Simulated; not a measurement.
The parent structure is ScCo in the CsCl type structure (space group Pm-3m, No. 221; a = 3.072 Å; non-magnetic). Axes: x, y, z lie along the cube axes.

Computed with Kohn–Sham DFT with the PBEsol functional, run with PAW and 420 eV plane waves, no SOC.

For the base:

The shortest interatomic distance is 2.660 Å.

Now apply this change: a free-standing slab of 2 layers (4 atoms, 2 a layer) is cut normal to [110], with 15 Å of vacuum and the in-plane cell held at bulk.

**Question.** What does the calculation give for the shortest interatomic distance and excess energy per area of both faces after the change?

**Answer.** The shortest interatomic distance falls by 0.2165 Å, from 2.660 Å to 2.444 Å; the excess energy per area of both faces (slab less bulk energy over the cell's area: twice a surface energy) comes out as 3.47 J/m² (uncertain by up to 0.05 J/m²).

Slab and bulk use different k-meshes, which limits the precision of the excess energy. Stability against distortions was not tested. Seeded moments were not kept for the base. The slab was run only without spin polarisation, so a magnetic state of it is not ruled out.
